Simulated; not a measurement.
# PtAl2: energy against strain

PtAl2 (fluorite, Fm-3m, 17.523 Å³/atom at rest) under an equal strain ε in the (111) plane with the normal axis free, as in a coherent film. PBE in a plane-wave DFT program (PAW, default set), 420 eV, 17×17×17 Γ-centred mesh, Fermi-Dirac smearing 0.10 eV; ions are relaxed within the symmetry of each cell.

Here s stands for strain and y for E less E0.

| strain (%) | E less E0 (meV/atom) |
|---|---|
| -1.25 | 3.17 |
| -0.83 | 1.39 |
| -0.42 | 0.35 |
| 0.00 | 0.00 |
| 0.42 | 0.39 |
| 0.83 | 1.48 |
| 1.25 | 3.32 |
| 2.50 | ? |

The 7 complete rows are fitted with a parabola, y against s. Least squares gives y = 0.003 + 0.0575·s + 2.0753·s². Residuals (row less fit): -0.004, 0.005, 0.005, -0.003, -0.003, 0.000, 0.002; standard error 0.005 (degrees of freedom: 4). Twice the quadratic coefficient over the volume, 2 × 2.0753 meV × 10⁴ × 0.1602 / 17.523 Å³, is twice the biaxial elastic modulus of this plane = 380 ± 0.5 GPa.

Q: What does the fit predict for y at s = 2.50, and how far is the calculated value from it?

A: y = 0.003 + 0.0575 × 2.50 + 2.0753 × 2.50² = 13.117 meV/atom. The calculation gives 12.89 meV/atom, 0.227 meV/atom below the prediction (1.8 % of the range of y in the table). The row lies outside the fitted rows, so this is an extrapolation. The fitted rows scatter only by rounding.

One order more, fitted to all 13 runs of the series, follows each within 0.02, so the miss is the next term of a smooth law. In a metal these values are sensitive to mesh and smearing; energies are taken to zero smearing, stresses follow the free energy. Rows are the converged runs of the series near zero and its far end; series whose fitted rows scatter by over a few per cent of the range, as at a crossing or softening among them, aren't shown in this form. Most that stay on the fit to the last digits aren't either.
